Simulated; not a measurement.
Terminations of the (001) face of tetragonal WSi2 against the chemical potential of W. Δμ(W) runs from -1.02 eV (Si-rich) to 0 (W-rich), a span set by the bulk's formation energy; reservoirs: silicon, bcc W. Values are surface energies in J/m², without vibrational terms. Labels give the top and bottom planes; other terminations than these are not in the comparison.

Method: PBE (plane waves to 420 eV, PAW).

| Δμ(W) (eV) | Si / Si (stoichiometric) | W / W (excess 1 W) | Si / Si (excess 2 Si) |
|---|---|---|---|
| -1.02 | 2.50 | 4.76 | 2.37 |
| -0.82 | 2.50 | 4.60 | 2.53 |
| -0.61 | 2.50 | 4.44 | 2.69 |
| -0.41 | 2.50 | 4.29 | 2.84 |
| -0.20 | 2.50 | 4.13 | 3.00 |
| 0.00 | 2.50 | 3.97 | 3.16 |
